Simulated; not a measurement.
Si interstitial in 4H silicon carbide. Computed with PBE, PAW (plane waves to 420 eV).

Input:

Input:
```yaml
crystal:
  lattice:
    - [9.28226442, 0.0, 0.0]
    - [0.0, 10.71823572, 0.0]
    - [0.0, 0.0, 10.12928346]
  atoms:
    - { symbol: Si, position: [-0.0003016539, -0.0053667029, 0.5022552676] }
    - { symbol: Si, position: [0.0003788152, 0.0007480268, 0.9996576258] }
    - { symbol: Si, position: [0.0028940406, 0.164973245, 0.2481476105] }
    - { symbol: Si, position: [0.0026486897, 0.3315327511, 0.782719275] }
    - { symbol: Si, position: [0.1618511632, 0.0793752578, 0.7500943068] }
    - { symbol: Si, position: [0.1856072598, 0.2352666708, 0.4895844688] }
    - { symbol: Si, position: [0.1716570476, 0.2479566965, 1.0045149417] }
    - { symbol: Si, position: [0.167621531, 0.4135565563, 0.2484675973] }
    - { symbol: C, position: [-0.0000461163, 0.0015284552, 0.1884665865] }
    - { symbol: C, position: [-0.0004116538, 0.001732095, 0.6898697602] }
    - { symbol: C, position: [0.0008050572, 0.1716489514, 0.4388596708] }
    - { symbol: C, position: [-0.0021299391, 0.3347222358, 0.9525734548] }
    - { symbol: C, position: [0.1663972634, 0.0840204083, 0.9377571359] }
    - { symbol: C, position: [0.1682930226, 0.2489458243, 0.1908798726] }
    - { symbol: C, position: [0.158362612, 0.2543429579, 0.6859449406] }
    - { symbol: C, position: [0.1574594385, 0.4156295851, 0.4433013992] }
    - { symbol: Si, position: [-0.0032966278, 0.5269756523, 0.4867033182] }
    - { symbol: Si, position: [0.0005657647, 0.5053027352, 1.0048081272] }
    - { symbol: Si, position: [0.0001504858, 0.6716342493, 0.245017255] }
    - { symbol: Si, position: [-0.0002671142, 0.8325506845, 0.7510940434] }
    - { symbol: Si, position: [0.169207417, 0.5872100608, 0.7514446146] }
    - { symbol: Si, position: [0.1701848374, 0.7554025668, 0.5009360547] }
    - { symbol: Si, position: [0.1677753388, 0.7514717623, 0.9987228848] }
    - { symbol: Si, position: [0.1678803153, 0.9177886506, 0.2490132568] }
    - { symbol: C, position: [-0.0004265379, 0.5024059014, 0.1913260179] }
    - { symbol: C, position: [0.0035906873, 0.4943108076, 0.6815195181] }
    - { symbol: C, position: [0.0000771782, 0.683947475, 0.4303941808] }
    - { symbol: C, position: [0.0000202964, 0.8336830578, 0.9382859694] }
    - { symbol: C, position: [0.1662270605, 0.5831945831, 0.9373227889] }
    - { symbol: C, position: [0.1675810354, 0.7510992574, 0.1866480014] }
    - { symbol: C, position: [0.1656043572, 0.749147049, 0.6869386254] }
    - { symbol: C, position: [0.1674602504, 0.920256369, 0.4367435355] }
    - { symbol: Si, position: [0.3368909027, -0.0053840433, 0.50050329] }
    - { symbol: Si, position: [0.3345055594, -0.0007455053, 0.9979515954] }
    - { symbol: Si, position: [0.3370954526, 0.163759699, 0.2445072771] }
    - { symbol: Si, position: [0.3368380515, 0.3382941423, 0.7528219309] }
    - { symbol: Si, position: [0.4995809534, 0.0827568197, 0.7503800947] }
    - { symbol: Si, position: [0.4996047397, 0.2516883289, 0.5014974525] }
    - { symbol: Si, position: [0.5006228645, 0.2494224603, 0.9974345332] }
    - { symbol: Si, position: [0.5002046621, 0.4162215674, 0.2493781923] }
    - { symbol: C, position: [0.3341946653, -0.0004008952, 0.1855904419] }
    - { symbol: C, position: [0.3333938554, 0.0013099381, 0.6865753346] }
    - { symbol: C, position: [0.3440809874, 0.1583618688, 0.435897367] }
    - { symbol: C, position: [0.3322301962, 0.3335282454, 0.937829827] }
    - { symbol: C, position: [0.5001368048, 0.0833856026, 0.9376493127] }
    - { symbol: C, position: [0.4996026093, 0.2510826079, 0.1851056166] }
    - { symbol: C, position: [0.5005069932, 0.2499252263, 0.687301934] }
    - { symbol: C, position: [0.5003940963, 0.4164153425, 0.437481677] }
    - { symbol: Si, position: [0.3338781768, 0.5014324684, 0.4996368167] }
    - { symbol: Si, position: [0.3327206588, 0.5003524702, 1.0009887777] }
    - { symbol: Si, position: [0.3327904041, 0.6670611116, 0.2494790117] }
    - { symbol: Si, position: [0.3337236303, 0.8326277807, 0.7506947072] }
    - { symbol: Si, position: [0.5005719019, 0.5853635665, 0.7521777755] }
    - { symbol: Si, position: [0.4997670646, 0.7472065528, 0.5000435123] }
    - { symbol: Si, position: [0.5000404361, 0.7495549782, 1.000414703] }
    - { symbol: Si, position: [0.5002947938, 0.9152400016, 0.2480493442] }
    - { symbol: C, position: [0.3319618574, 0.4997590097, 0.1892948927] }
    - { symbol: C, position: [0.3319363829, 0.4980511499, 0.6883002731] }
    - { symbol: C, position: [0.3317465515, 0.6661892368, 0.4380969303] }
    - { symbol: C, position: [0.3342085953, 0.8332794016, 0.9369721542] }
    - { symbol: C, position: [0.500216571, 0.5826521446, 0.9401943604] }
    - { symbol: C, position: [0.4995750375, 0.7487157547, 0.1871044592] }
    - { symbol: C, position: [0.5005149575, 0.7502791396, 0.6875562777] }
    - { symbol: C, position: [0.5005469372, 0.9129202659, 0.4366222883] }
    - { symbol: Si, position: [0.6638044224, -0.0052283069, 0.500123069] }
    - { symbol: Si, position: [0.6655407681, -0.0005599991, 0.9981469244] }
    - { symbol: Si, position: [0.6625689059, 0.1642866743, 0.2442365911] }
    - { symbol: Si, position: [0.6669335307, 0.3378251945, 0.7531733822] }
    - { symbol: Si, position: [0.8308266588, 0.080504847, 0.750910084] }
    - { symbol: Si, position: [0.8116071512, 0.2344026293, 0.4900773939] }
    - { symbol: Si, position: [0.8283754967, 0.2475009943, 1.0044367488] }
    - { symbol: Si, position: [0.8354110158, 0.4141853273, 0.2459144773] }
    - { symbol: C, position: [0.6657774749, -0.0006855572, 0.1860282566] }
    - { symbol: C, position: [0.6671177758, 0.0004721716, 0.6864463557] }
    - { symbol: C, position: [0.6541677964, 0.1591845884, 0.4362193305] }
    - { symbol: C, position: [0.6681134381, 0.3328219472, 0.937303249] }
    - { symbol: C, position: [0.833723699, 0.0842218792, 0.9379225484] }
    - { symbol: C, position: [0.8321163512, 0.2497138878, 0.1913848407] }
    - { symbol: C, position: [0.8363680156, 0.2528747886, 0.6814916268] }
    - { symbol: C, position: [0.8354224151, 0.4139968992, 0.4427733883] }
    - { symbol: Si, position: [0.6651616587, 0.5022762738, 0.4993324401] }
    - { symbol: Si, position: [0.6676302763, 0.500191843, 1.0008541077] }
    - { symbol: Si, position: [0.6667350779, 0.6674510658, 0.2497500291] }
    - { symbol: Si, position: [0.6668759699, 0.8328167646, 0.7505927525] }
    - { symbol: Si, position: [0.8276079479, 0.5865317657, 0.7510113725] }
    - { symbol: Si, position: [0.8291825391, 0.7552452723, 0.5010545072] }
    - { symbol: Si, position: [0.8329795914, 0.7519617963, 0.9990789174] }
    - { symbol: Si, position: [0.8328682504, 0.9177326906, 0.2482796279] }
    - { symbol: C, position: [0.667352716, 0.4997106093, 0.1889823834] }
    - { symbol: C, position: [0.6692544314, 0.5004542974, 0.6897398269] }
    - { symbol: C, position: [0.6684793296, 0.665890804, 0.4371684973] }
    - { symbol: C, position: [0.6668355807, 0.8329228696, 0.9375720147] }
    - { symbol: C, position: [0.8346480304, 0.5829751927, 0.9375403949] }
    - { symbol: C, position: [0.8324156475, 0.7512469677, 0.1866883577] }
    - { symbol: C, position: [0.8346028133, 0.749712917, 0.6868276643] }
    - { symbol: C, position: [0.8328827135, 0.9199650666, 0.4367247681] }
    - { symbol: Si, position: [-0.0025460994, 0.3340938821, 0.5650674695] }
  host:
    repeats: [3, 2, 1]
    atoms:
      - { symbol: Si, position: [0.0, 0.0, 0.4998514] }
      - { symbol: Si, position: [0.0, 0.0, 0.9998514] }
      - { symbol: Si, position: [0.0, 0.3333333, 0.2499071] }
      - { symbol: Si, position: [0.0, 0.6666667, 0.7499071] }
      - { symbol: Si, position: [0.5, 0.1666667, 0.7499071] }
      - { symbol: Si, position: [0.5, 0.5, 0.4998514] }
      - { symbol: Si, position: [0.5, 0.5, 0.9998514] }
      - { symbol: Si, position: [0.5, 0.8333333, 0.2499071] }
      - { symbol: C, position: [0.0, 0.0, 0.1872999] }
      - { symbol: C, position: [0.0, 0.0, 0.6872999] }
      - { symbol: C, position: [0.0, 0.3333333, 0.4379417] }
      - { symbol: C, position: [0.0, 0.6666667, 0.9379417] }
      - { symbol: C, position: [0.5, 0.1666667, 0.9379417] }
      - { symbol: C, position: [0.5, 0.5, 0.1872999] }
      - { symbol: C, position: [0.5, 0.5, 0.6872999] }
      - { symbol: C, position: [0.5, 0.8333333, 0.4379417] }
basis:
  ecutwfc: 420
  ecutrho_ratio: 4
  xc_grid: 2
kpoints:
  mp_grid: { grid: [2, 2, 2], shift: [0.5, 0.5, 0.5] }
hamiltonian:
  xc: pbe
  dispersion: none
  pseudopotentials: { kind: paw }
total_charge: 2
scf:
  n_extra_bands: 15
  occupations: { method: fermi_dirac, width: 0.01 }
relax:
  f_tol: 0.02
  max_steps: 90
checkpoint:
  write: qp2m0.run
  write_every: 1000
output:
  forces: true
  charged_corrections:
    epsilon: [7.024, 7.024, 7.321]
    static_epsilon: [10.344, 10.344, 11.025]
    defect_position: [0.0, 0.3332, 0.5627]
```

Program output, shortened and rounded:

```
Relaxation: its limit of steps is 90 (relax.max_steps)
WARN dft: RAYON_NUM_THREADS=4 ignored (pool sized by the plan → 4); use --threads N
Pseudopotentials: kind: paw
Pseudopotential: Si, paw, valence charge 4
Pseudopotential: C, paw, valence charge 4
Functional definition: PBE
Crystal: 97 atoms, lattice volume = 1007.757 Å³
Basis set: ecut = 420 eV, 19673 PW (Γ), exchange–correlation on 128×144×144 points (8 copies of the dense FFT grid, shifted against one another)
Bands: 208, of which v1, the nominal top of the filled ones, is band 193 counted from 1 (192 counted from 0)
Symmetry: 1 space group operations
Space group: P1 (ITA 1), of the structure as read, at distance tolerance 1.0e-4 Å
k-points: 4 of 8 (time reversal used)
Initial density: superposition of atomic densities (neutral atoms scaled as one to the charged cell's electrons …
Initial wavefunctions: pseudopotential atomic-orbital guess
Eigensolver: davidson
Functional: x = pbe(κ = 0.804, μ = 0.219515), c = pbe(β = 0.066725)
SCF iter   1: F=—  HF=-43230.474563 eV  |F-HF|=—  |Δ(HF+E_count)|=         —  Δρ=4.39e-3  dr2=5.95e-1  ethr=1.77e-3  ⟨swp⟩=6.8  Hψ=4342  notcnv=0  defer=1
all-band conjugate gradients solve this SCF's bands
preconditioner: auto → Resta (q_TF=auto, 2.325 Å⁻¹)
SCF iter   2: F=—  HF=-43230.377719 eV  |F-HF|=—  |Δ(HF+E_count)|=   9.68e-2  Δρ=2.29e-3  dr2=1.17e-1  ethr=1.54e-4  ⟨swp⟩=3.0  Hψ=1069  notcnv=0  defer=41
SCF iter   3: F=—  HF=-43230.356901 eV  |F-HF|=—  |Δ(HF+E_count)|=   2.08e-2  Δρ=6.03e-4  dr2=4.93e-3  ethr=3.02e-5  ⟨swp⟩=3.8  Hψ=1604  notcnv=0  defer=41
SCF iter   4: F=—  HF=-43230.358211 eV  |F-HF|=—  |Δ(HF+E_count)|=   1.31e-3  Δρ=2.27e-4  dr2=6.24e-4  ethr=1.28e-6  ⟨swp⟩=2.0  Hψ=1604  notcnv=0  defer=41
SCF iter   5: F=—  HF=-43230.358174 eV  |F-HF|=—  |Δ(HF+E_count)|=   3.79e-5  Δρ=4.64e-5  dr2=2.64e-5  ethr=1.62e-7  ⟨swp⟩=2.0  Hψ=1563  notcnv=0  defer=41
SCF iter   6: F=-43230.358181 eV  HF=-43230.358182 eV  |F-HF|=8.30e-7  |Δ(HF+E_count)|=   8.62e-6  Δρ=1.23e-5  dr2=2.54e-6  ethr=2.59e-9  ⟨swp⟩=5.0  Hψ=2976  notcnv=0
SCF 1 converged in 6 iterations: F = -43230.358181 eV  dr2 = 2.54e-6
relax step   1: F+E_penalty+E_count = -43230.35818130 eV  Δ(F+E_penalty+E_count) = +0.000e0 eV  max|allowed force component| = 2.233e0 eV/Å  Δτ_max = 0.0000 Å  (6 SCF iters, dr2 threshold 1.00e-5 eV, accepted)
[...]
  atom  41  C     -0.00035479    -0.00118206     0.00003085
  atom  42  C      0.00016654     0.00043562     0.00169398
  atom  43  C      0.00231692    -0.00534782    -0.00079666
  atom  44  C     -0.00218822     0.00253702     0.00112451
  atom  45  C     -0.00065739    -0.00142387     0.00058832
  atom  46  C      0.00048465     0.00167886    -0.00045204
  atom  47  C      0.00034503     0.00042172     0.00228066
  atom  48  C      0.00056075     0.00287613    -0.00245081
  atom  49  Si    -0.00310402    -0.00565662    -0.00277196
  atom  50  Si     0.00070938    -0.00088912    -0.00103436
  atom  51  Si    -0.00452868    -0.00140254     0.00147248
  atom  52  Si    -0.00093509    -0.00100894    -0.00080773
  atom  53  Si     0.00049404    -0.00063689     0.00015967
  atom  54  Si     0.00095557     0.00023516    -0.00146793
  atom  55  Si     0.00042765     0.00052321    -0.00189515
  atom  56  Si     0.00002970     0.00464544    -0.00142613
  atom  57  C     -0.00057257     0.00032854    -0.00041491
  atom  58  C      0.00158502    -0.00112788     0.00104020
  atom  59  C      0.00168647    -0.00070541    -0.00329584
  atom  60  C     -0.00037393    -0.00173216     0.00045069
  atom  61  C     -0.00015329    -0.00019064    -0.00001348
  atom  62  C     -0.00063821     0.00020164     0.00086838
  atom  63  C     -0.00110860    -0.00051955     0.00257863
  atom  64  C     -0.00061765    -0.00090931    -0.00038773
  atom  65  Si     0.00246816     0.00095749    -0.00061026
  atom  66  Si     0.00057439     0.00082641    -0.00022749
  atom  67  Si    -0.00081708    -0.00190063     0.00080564
  atom  68  Si     0.00317922    -0.00616125    -0.00148622
  atom  69  Si    -0.00189944     0.00701181    -0.00040876
  atom  70  Si    -0.00108235     0.00553295     0.00611066
  atom  71  Si     0.00046535     0.00070054    -0.00269855
  atom  72  Si     0.00460434     0.00716227     0.00485323
  atom  73  C     -0.00009639    -0.00139468     0.00041829
  atom  74  C     -0.00166642    -0.00099114     0.00154323
  atom  75  C     -0.00362043    -0.00517893    -0.00151245
  atom  76  C      0.00146676     0.00265173     0.00217416
  atom  77  C      0.00012709    -0.00113004     0.00383603
  atom  78  C      0.00014089    -0.00045608    -0.00248169
  atom  79  C     -0.00129787    -0.00020978     0.00213981
  atom  80  C     -0.00361179     0.00593980     0.00157845
  atom  81  Si     0.00241139    -0.00628239    -0.00304570
  atom  82  Si    -0.00058927    -0.00146679    -0.00151470
  atom  83  Si     0.00462336    -0.00241415     0.00242117
  atom  84  Si     0.00163347    -0.00041122    -0.00091491
  atom  85  Si     0.00133073     0.00063473    -0.00193392
  atom  86  Si     0.00174492     0.00238037    -0.00047537
  atom  87  Si     0.00083733     0.00106475    -0.00098231
  atom  88  Si     0.00124667     0.00321911     0.00259371
  atom  89  C      0.00010570     0.00051711     0.00125145
  atom  90  C     -0.00140852     0.00039655     0.00068212
  atom  91  C     -0.00116456     0.00061840    -0.00309659
  atom  92  C     -0.00067825    -0.00161569     0.00002424
  atom  93  C     -0.00028795    -0.00054506     0.00137423
  atom  94  C     -0.00070751     0.00011853     0.00169701
  atom  95  C     -0.00010870     0.00003361     0.00094776
  atom  96  C     -0.00111783    -0.00039255    -0.00251670
  atom  97  Si    -0.00344170    -0.00305855    -0.00011968
  max |Σ_I F_I| component: 8.45e-5 eV/Å
--- Charged-cell corrections in eV (Makov–Payne, q = +2.000 e, ε = [10.344, 10.344, 11.025]) ---
  F (periodic)     = -43232.804849  (uncorrected; the corrections below are reported, never added to it)
  E_corr1          = +0.767189  (monopole, q²α_M/2ε̄L, of the cell on which ε is isotropic)
  F Makov-Payne    = -43232.037660  (F + E_corr1; no measured alignment; for a localised charge, not one spread in a band: unchecked)
  no potential alignment in this run, which stands beside a crystal …
--- Band table (eV) ---
--- Relaxed structure (13 steps of the walk, 12 accepted, 0 SCFs on fresh bases) ---
  F+E_penalty+E_count = -43232.80484874 eV   max|allowed force component| = 1.171e-2 eV/Å
  atoms:
    - { symbol: Si, position: [-0.000121, -0.004332, 0.501264] }
    - { symbol: Si, position: [-0.000123, -0.002453, 1.000684] }
    - { symbol: Si, position: [-0.000130, 0.162983, 0.251303] }
    - { symbol: Si, position: [-0.000105, 0.321690, 0.769019] }
    - { symbol: Si, position: [0.168177, 0.078238, 0.752923] }
    - { symbol: Si, position: [0.161910, 0.242217, 0.506226] }
    - { symbol: Si, position: [0.169018, 0.245854, 1.003333] }
    - { symbol: Si, position: [0.176804, 0.409971, 0.243673] }
    - { symbol: C, position: [-0.000121, -0.001624, 0.187526] }
    - { symbol: C, position: [-0.000107, -0.002450, 0.688562] }
    - { symbol: C, position: [-0.000150, 0.159397, 0.436870] }
    - { symbol: C, position: [-0.000113, 0.330298, 0.952512] }
    - { symbol: C, position: [0.166473, 0.080601, 0.940297] }
    - { symbol: C, position: [0.167665, 0.246104, 0.189841] }
    - { symbol: C, position: [0.169367, 0.245030, 0.695451] }
    - { symbol: C, position: [0.164133, 0.420245, 0.434984] }
    - { symbol: Si, position: [-0.000109, 0.524344, 0.384149] }
    - { symbol: Si, position: [-0.000109, 0.500750, 1.000061] }
    - { symbol: Si, position: [-0.000114, 0.693237, 0.236045] }
    - { symbol: Si, position: [-0.000113, 0.831181, 0.749592] }
    - { symbol: Si, position: [0.168069, 0.582172, 0.753654] }
    - { symbol: Si, position: [0.169614, 0.752086, 0.499814] }
    - { symbol: Si, position: [0.169023, 0.751491, 0.996345] }
    - { symbol: Si, position: [0.169026, 0.919811, 0.250904] }
    - { symbol: C, position: [-0.000124, 0.503565, 0.198303] }
    - { symbol: C, position: [-0.000117, 0.495467, 0.709087] }
    - { symbol: C, position: [-0.000112, 0.685261, 0.423557] }
    - { symbol: C, position: [-0.000117, 0.831546, 0.937132] }
    - { symbol: C, position: [0.167668, 0.582757, 0.942147] }
    - { symbol: C, position: [0.172605, 0.754907, 0.182087] }
    - { symbol: C, position: [0.165809, 0.746956, 0.686746] }
    - { symbol: C, position: [0.168746, 0.917100, 0.438731] }
    - { symbol: Si, position: [0.334190, -0.000103, 0.501822] }
    - { symbol: Si, position: [0.334268, -0.001183, 1.000498] }
    - { symbol: Si, position: [0.335523, 0.164928, 0.253647] }
    - { symbol: Si, position: [0.334439, 0.330065, 0.753387] }
    - { symbol: Si, position: [0.499885, 0.081379, 0.751464] }
    - { symbol: Si, position: [0.499871, 0.249622, 0.503387] }
    - { symbol: Si, position: [0.499890, 0.248439, 1.002153] }
    - { symbol: Si, position: [0.499879, 0.415215, 0.252072] }
    - { symbol: C, position: [0.334844, 0.000357, 0.188129] }
    - { symbol: C, position: [0.334077, -0.002653, 0.688211] }
    - { symbol: C, position: [0.333116, 0.167199, 0.441036] }
    - { symbol: C, position: [0.333246, 0.332033, 0.941003] }
    - { symbol: C, position: [0.499889, 0.082717, 0.939167] }
    - { symbol: C, position: [0.499879, 0.249638, 0.189894] }
    - { symbol: C, position: [0.499887, 0.248358, 0.689644] }
    - { symbol: C, position: [0.499882, 0.416606, 0.439777] }
    - { symbol: Si, position: [0.334667, 0.502305, 0.502560] }
    - { symbol: Si, position: [0.334787, 0.498602, 1.000045] }
    - { symbol: Si, position: [0.334228, 0.667139, 0.249910] }
    - { symbol: Si, position: [0.334188, 0.831279, 0.748814] }
    - { symbol: Si, position: [0.499884, 0.581519, 0.750148] }
    - { symbol: Si, position: [0.499879, 0.750517, 0.500249] }
    - { symbol: Si, position: [0.499883, 0.749254, 0.998992] }
    - { symbol: Si, position: [0.499883, 0.916157, 0.251135] }
    - { symbol: C, position: [0.335259, 0.499849, 0.187739] }
    - { symbol: C, position: [0.332045, 0.497258, 0.688950] }
    - { symbol: C, position: [0.333174, 0.666597, 0.437617] }
    - { symbol: C, position: [0.334714, 0.832810, 0.936088] }
    - { symbol: C, position: [0.499885, 0.582216, 0.937975] }
    - { symbol: C, position: [0.499885, 0.749493, 0.186913] }
    - { symbol: C, position: [0.499890, 0.747044, 0.686682] }
    - { symbol: C, position: [0.499877, 0.916563, 0.438651] }
    - { symbol: Si, position: [0.665554, -0.000114, 0.501826] }
    - { symbol: Si, position: [0.665508, -0.001184, 1.000493] }
    - { symbol: Si, position: [0.664234, 0.164922, 0.253643] }
    - { symbol: Si, position: [0.665341, 0.330081, 0.753373] }
    - { symbol: Si, position: [0.831616, 0.078225, 0.752907] }
    - { symbol: Si, position: [0.837793, 0.242218, 0.506194] }
    - { symbol: Si, position: [0.830754, 0.245856, 1.003326] }
    - { symbol: Si, position: [0.822940, 0.409968, 0.243651] }
    - { symbol: C, position: [0.664925, 0.000355, 0.188124] }
    - { symbol: C, position: [0.665703, -0.002648, 0.688212] }
    - { symbol: C, position: [0.666616, 0.167186, 0.441032] }
    - { symbol: C, position: [0.666531, 0.332037, 0.940990] }
    - { symbol: C, position: [0.833295, 0.080609, 0.940276] }
    - { symbol: C, position: [0.832086, 0.246100, 0.189829] }
    - { symbol: C, position: [0.830421, 0.245042, 0.695425] }
    - { symbol: C, position: [0.835635, 0.420217, 0.434957] }
    - { symbol: Si, position: [0.665111, 0.502301, 0.502556] }
    - { symbol: Si, position: [0.664984, 0.498604, 1.000037] }
    - { symbol: Si, position: [0.665540, 0.667141, 0.249901] }
    - { symbol: Si, position: [0.665581, 0.831279, 0.748817] }
    - { symbol: Si, position: [0.831710, 0.582176, 0.753658] }
    - { symbol: Si, position: [0.830149, 0.752085, 0.499818] }
    - { symbol: Si, position: [0.830746, 0.751486, 0.996338] }
    - { symbol: Si, position: [0.830735, 0.919805, 0.250911] }
    - { symbol: C, position: [0.664496, 0.499850, 0.187723] }
    - { symbol: C, position: [0.667729, 0.497261, 0.688947] }
    - { symbol: C, position: [0.666590, 0.666589, 0.437611] }
    - { symbol: C, position: [0.665060, 0.832807, 0.936090] }
    - { symbol: C, position: [0.832111, 0.582754, 0.942147] }
    - { symbol: C, position: [0.827164, 0.754903, 0.182086] }
    - { symbol: C, position: [0.833959, 0.746954, 0.686750] }
    - { symbol: C, position: [0.831005, 0.917102, 0.438741] }
    - { symbol: Si, position: [-9.69588e-05, 0.406410, 0.559426] }
```
